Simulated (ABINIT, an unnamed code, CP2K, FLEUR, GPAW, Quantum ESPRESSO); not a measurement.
**Code comparison for TaAs (I4_1md, 4 atoms in the cell)**

Self-consistent single point.

```
TaAs
1.0
   -1.74764     1.74764     5.95596
    1.74764    -1.74764     5.95596
    1.74764     1.74764    -5.95596
Ta As
2 2
Direct
  0.49997   0.99997   0.50000
  0.74997   0.74997   0.00000
  0.08263   0.58263   0.50000
  0.33263   0.33263   0.00000
```

All programs got the same cell, k-point mesh and kind of occupations (in the unnamed code's words: kpoints.mp_grid.grid = 8 8 8; scf.occupations.method = gaussian; scf.occupations.width = 0.01 Ry); potentials, basis and cutoffs are each program's usual ones.

```json
[
 {"code": "ABINIT", "model": "PBE, norm-conserving pseudopotentials (PseudoDojo nc-sr-05 PBE standard)", "pressure (GPa)": "-5.21", "largest force (eV/Å)": "0.005", "k-points": "59", "cutoff": "84 Ry"},
 {"code": "FLEUR", "model": "PBE, all-electron FLAPW (FLEUR), scalar-relativistic valence", "pressure (GPa)": "–", "largest force (eV/Å)": "0.013", "k-points": "59", "cutoff": "Kmax 4.4 1/bohr"},
 {"code": "GPAW", "model": "PBE, GPAW PAW datasets PBE (gpaw-data 1.0.1)", "pressure (GPa)": "-4.94", "largest force (eV/Å)": "0.005", "k-points": "59", "cutoff": "600 eV"},
 {"code": "CP2K", "model": "PBE, GPW, DZVP-MOLOPT-SR-GTH basis, GTH-PBE potentials (GTH_POTENTIALS)", "pressure (GPa)": "-5.20", "largest force (eV/Å)": "0.002", "k-points": "260", "cutoff": "grid 500 Ry"},
 {"code": "unnamed code", "model": "PBE, PAW files", "pressure (GPa)": "-5.38", "largest force (eV/Å)": "0.006", "k-points": "59", "cutoff": "default"},
 {"code": "Quantum ESPRESSO", "model": "PBE, SSSP 1.1.2 efficiency (PBE) pseudopotentials", "pressure (GPa)": "-5.89", "largest force (eV/Å)": "0.001", "k-points": "59", "cutoff": "40 Ry"}
]
```

A dash marks a value that a program does not give, or that is left out as unsure.

The spread over the programs that give each value: pressure within 0.95 GPa; largest force within 0.012 eV/Å.

The starting cell comes from a database of computed structures (which also holds hypothetical and non-ambient phases and stackings), without a prior relaxation at this level. Its lattice was rescaled by a random factor within 2.5 % of one. On the unnamed code's run: Spin-orbit coupling is off. Spin polarisation is off. In the base run, with a pressure of about -5 GPa the cell is away from its equilibrium volume at this level.

Task: Why do the programs differ, and what cannot be compared?

Result: Differences of this kind can come from the potentials, where these differ, and from what each basis and cutoff leave unconverged. The valence holds different numbers of electrons (ABINIT 56, FLEUR 84, GPAW 36, CP2K 36, the unnamed code 56, Quantum ESPRESSO 36). The zero of total energies and Fermi levels follows the potentials and each program's conventions, so they are not compared here. CP2K uses small atom-centred bases, whose incompleteness enters pressures, forces and empty levels differently from a plane-wave cutoff. FLEUR treats all electrons, but the usual bases taken here (sphere radii, linearisation, local orbitals, empty states) were not tested for convergence, so the values are no reference for the others. The unnamed code's pressure is given at a fixed set of plane waves, as the other plane-wave codes print theirs; with its correction for the finite basis it is -5.34 GPa. The unnamed code's smearing width was typed in Ry to four decimals, and it matches the others to well under one per cent. The programs reduce the same mesh by symmetry to different extents, which changes the work and not the result.

Left out of this page: Elk (not drawn, or without a comparable value); SIESTA (unsound by tests on forces, stress, charge or solver warnings).

Keys are those of the unnamed code.
